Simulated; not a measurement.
Bond-angle distributions (per cent of the angles at each element, bins of 10°) of a relaxed model of amorphous silicon (Si64) at 2.22 g/cm³. Computed with PBE, scalar-relativistic without spin-orbit coupling (plane waves to 420 eV, PAW).

The cell was made by melting and quenching with the CHGNet potential and then relaxed with DFT. The hot cell started wider than the set density and was brought back towards it in steps. It is the lowest in DFT energy of 2 quenches. It is a model cell: composition and starting density were chosen by hand, and all elements were melted together. No dispersion term was used. A short ab initio anneal came between quench and relaxation. Its density started from a set value of 2.17 and ended at 2.22 g/cm³. The simulated quench (nominally 120 K/ps over its main leg) is rapid and tends to freeze in more defects than a deposited or slowly cooled glass has. A cell of this size samples the disorder only roughly. Volume and shape were free in the relaxation. On a 2×2×2 Γ-centred mesh force components of up to 0.18 eV/Å stay, since the relaxation ran on one k-point at (1/4, 1/4, 1/4).

Bonds are counted up to Si-Si 2.68 Å.

| angle (°) | at Si |
|---|---|
| 50-60 | 1 |
| 60-70 | 2 |
| 70-80 | 1 |
| 80-90 | 8 |
| 90-100 | 21 |
| 100-110 | 27 |
| 110-120 | 20 |
| 120-130 | 10 |
| 130-140 | 5 |
| 140-150 | 2 |
| 150-160 | 0 |
| 160-170 | 1 |
| 170-180 | 0 |

They go with these counts of neighbours within the cut-offs, cation contacts included: Si mean 4.0, most often 4.
